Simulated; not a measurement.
A user runs the unnamed code on TiPO4 (Cmcm, 12 atoms in the cell) and asks whether the run is sound. The aim is a self-consistent single point with DFT, LDA (PW92), plane waves, default PAW files made with PBE.

Cell that was meant: a = 4.8264 Å, b = 4.8264 Å, c = 6.4349 Å, α = 90.00°, β = 90.00°, γ = 112.37°.

Part of the input:

```yaml
crystal:
  lattice:
    - [1.421269, -2.122046, 0.000000]
    - [1.421269, 2.122046, 0.000000]
    - [0.000000, 0.000000, 3.405199]
  atoms:
    - { symbol: O, position: [0.777800, 0.703800, 0.250000] }
    - { symbol: O, position: [0.222200, 0.296200, 0.750000] }
```

Output, abridged:

```
WARN dft: RAYON_NUM_THREADS=1 ignored (pool sized by the plan → 1); use --threads N
Pseudopotentials: kind: paw
   [... lines left out ...]
PAW frozen core: Ti, regenerated for the run's functional, and the local potential with it
Initial density: superposition of atomic densities (neutral atoms: chi_scale 0, normalization atom), corrected by the library's trained network
Initial wavefunctions: pseudopotential atomic-orbital guess
Eigensolver: davidson
Functional: x = slater, c = lda
SCF iter   1: F=—  HF=-13869.784867 eV  |F-HF|=—  |Δ(HF+E_count)|=         —  Δρ=7.84e0  dr2=9.48e3  ethr=1.77e-3  ⟨swp⟩=80.8  Hψ=44424  notcnv=0  defer=163
all-band conjugate gradients solve this SCF's bands
preconditioner: auto → LDOS
SCF iter   2: F=—  HF=-10728.744613 eV  |F-HF|=—  |Δ(HF+E_count)|=    3.14e3  S|Δr|=    0.00e0  Δρ=4.69e0  dr2=1.85e3  ethr=1.77e-3  ⟨swp⟩=22.4  Hψ=21466  notcnv=0  defer=210
   [... lines left out ...]
SCF iter   9: F=—  HF=-9833.381937 eV  |F-HF|=—  |Δ(HF+E_count)|=   3.00e-4  S|Δr|=    0.00e0  Δρ=5.66e-4  dr2=2.27e-5  ethr=6.79e-7  ⟨swp⟩=5.5  Hψ=3613  notcnv=0  defer=102
SCF iter  10: F=—  HF=-9833.381940 eV  |F-HF|=—  |Δ(HF+E_count)|=   2.34e-6  S|Δr|=    0.00e0  Δρ=7.51e-5  dr2=3.94e-7  ethr=2.77e-8  ⟨swp⟩=5.5  Hψ=3739  notcnv=0  defer=102
SCF iter  11: F=-9833.381940 eV  HF=-9833.381940 eV  |F-HF|=6.17e-9  |Δ(HF+E_count)|=   3.65e-7  S|Δr|=    0.00e0  Δρ=1.48e-5  dr2=1.22e-8  ethr=1.22e-10  ⟨swp⟩=49.2  Hψ=21992  notcnv=0
SCF 1 converged in 11 iterations: F = -9833.381940 eV  dr2 = 1.22e-8
Stability not checked (fill_not_monotonic)
Free energy (F): -9833.381940 eV
Internal energy: -9833.378445 eV  (E = F + TS)
E sigma→0 (E₀):  -9833.381066 eV
Entropy (-TS):   -0.003495 eV (-0.291 meV/atom)
Fermi energy:    72.389848 eV
--- Forces (eV/Å), atoms counted from 1 ---
  atom   1  O    133.45664840   150.84469464     0.00000000
  atom   2  O   -133.45664840  -150.84469464     0.00000000
  atom   3  O    133.45664840  -150.84469464     0.00000000
   [... lines left out ...]
  atom  12  O     -0.00000000   -80.10554189   255.98516437
--- Stress (GPa, compression-positive) ---
    11014.809432       0.000000       0.000000
        0.000000   11919.363326       0.000000
        0.000000       0.000000   12121.761838
  P = ⅓ Tr σ = 11685.3115 GPa (116853.115 kbar)
  The stress holds the Pulay correction. Without it, at fixed plane waves, as pw.x and ABINIT print it: P = 11652.2727 GPa
```

Is anything amiss in this input, and did it matter?

The run is not sound. The fault is this: lattice multiplied by the bohr radius once too often. Bohr and ångström differ by a factor of 1.89; the cell that the program reads is then far too large or far too small. To fix it, give the lengths in the unit that the key or card expects. The run converged in 11 iterations without an error; against the sound input the free energy rises by 81.0 eV/atom, the pressure goes from -13.67 to 11690 GPa and the largest force goes from 0.666 to 268.2 eV/Å.

The sound input it was made from differs as follows (other fixes are possible):
```diff
-    - [1.421269, -2.122046, 0.000000]
-    - [1.421269, 2.122046, 0.000000]
-    - [0.000000, 0.000000, 3.405199]
+    - [2.685810, -4.010086, 0.000000]
+    - [2.685810, 4.010086, 0.000000]
+    - [0.000000, 0.000000, 6.434893]
```

With that input, the run converged in 9 iterations: free energy E − TS (on the zero of these files) -10804.9564 eV; Fermi level (on the code's own zero) 8.74 eV; pressure -13.67 GPa; largest force (vector length) 0.666 eV/Å (DFT, LDA (PW92), plane waves, default PAW files made with PBE).

On the sound input: the starting cell comes from a database of published, mostly measured structures (it also holds non-ambient and calculated ones), without a prior relaxation at this level. Its lattice was rescaled by a random factor within 2.5 % of one. Spin polarisation is off, so a magnetic state, if there is one, cannot be reached. With a pressure of about -14 GPa the cell is away from its equilibrium volume at this level. The unnamed code's pressure includes its estimate of the finite-basis (Pulay) stress. Without the estimate this run gives -14.61 GPa.
